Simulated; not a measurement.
SiC under load (space group F-43m), r2SCAN with spin-orbit coupling, rigid bands run with an electronic-structure code. Condition of this run: hydrostatic pressure 2 GPa (the target of the relaxation). Band gap 1.70 eV, N_c = 1.40e19 cm⁻³ and N_v = 1.36e20 cm⁻³ at 300 K, conductivity masses of 0.295 mₑ (electrons) and 0.681 mₑ (holes). Take k_BT = 0.02585 eV.

**Question.** What thermal injection velocity √(2k_BT/πm) limits a ballistic channel?

**Answer.** 9.91e6 cm/s for electrons and 6.52e6 cm/s for holes, a ratio of √(m_h/m_e) = 1.52, for dilute carriers.

**Question.** Find the intrinsic carrier density and the intrinsic Fermi level.

**Answer.** n_i = √(N_c N_v) exp(−E_g/2k_BT) = 4.36e19 × exp(−32.88) = 2.3e5 cm⁻³. The level lies (k_BT/2) ln(N_v/N_c) = 29 meV from mid-gap (positive towards the conduction band). Each 0.1 eV added to the gap lowers n_i by a factor of 6.9.

**Question.** A film of it is 3 nm thick. Estimate the confinement energies in an infinite well.

**Answer.** ħ²π²/(2m t²) = 0.376 eV·nm²/(m/mₑ × t²) gives 142 meV for electrons and 61.4 meV for holes, so the gap would widen to about 1.90 eV. Finite barriers and nonparabolic bands lower this, and with several valleys or bands the heaviest mass along the normal sets the lowest level, not this average.

Rigid bands with the computed gap; masses take one relaxation time for all states.
